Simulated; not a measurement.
zinc blende CdSe, (001) cell, strained to CdSe +3.0% (CdSe held in this type, which need not be the stable form; held in plane at the lattice of CdSe strained by +3 %): strain +3.01 and +3.01 % in plane, -4.29 % along the normal after relaxing.

```
CELL_PARAMETERS angstrom
      4.51311     0.00000     0.00000
      0.00000     4.51311     0.00000
      0.00000     0.00000     5.93048
ATOMIC_POSITIONS crystal
  Cd 0.00000 0.00000 0.00000
  Se 0.50000 0.00000 0.25000
  Cd 0.50000 0.50000 0.50000
  Se 0.00000 0.50000 0.75000
```

Values marked by level come from PBE (plane waves to 420 eV, PAW); r2SCAN (plane waves to 500 eV, PAW); PBE with spin-orbit coupling (plane waves to 420 eV, PAW); HSE06 (plane waves to 420 eV, PAW); HSE06 with spin-orbit coupling (plane waves to 420 eV, PAW). Geometries and values that name no level are of the first. Values not marked SOC have no spin–orbit coupling; PBE gaps are too small against experiment. Its k-point mesh 7×7×5, Fermi–Dirac width 0.01 eV. HSE06 ran on meshes of its own (5×5×3, 4×4×3); its edges and gaps are taken over the mesh and over extra points off it, mostly where PBE has its edges.

All levels ran on one geometry.

```tsv
level	mesh	gap (eV)	valence edge over the mean potential (eV)	conduction edge (eV)
PBE	7×7×5	0.33	0.35	0.68
r2SCAN	7×7×5	0.80	0.06	0.86
HSE06	5×5×3	…	…	…
PBE+SOC	7×7×5	0.25	0.43	0.68
HSE06+SOC	4×4×3	…	…	…
```

Task: Some entries are withheld; supply them.

Result: 
- HSE06, gap (eV): 1.23
- HSE06, valence edge over the mean potential (eV): -0.21
- HSE06, conduction edge (eV): 1.02
- HSE06+SOC, gap (eV): 1.14
- HSE06+SOC, valence edge over the mean potential (eV): -0.12
- HSE06+SOC, conduction edge (eV): 1.02
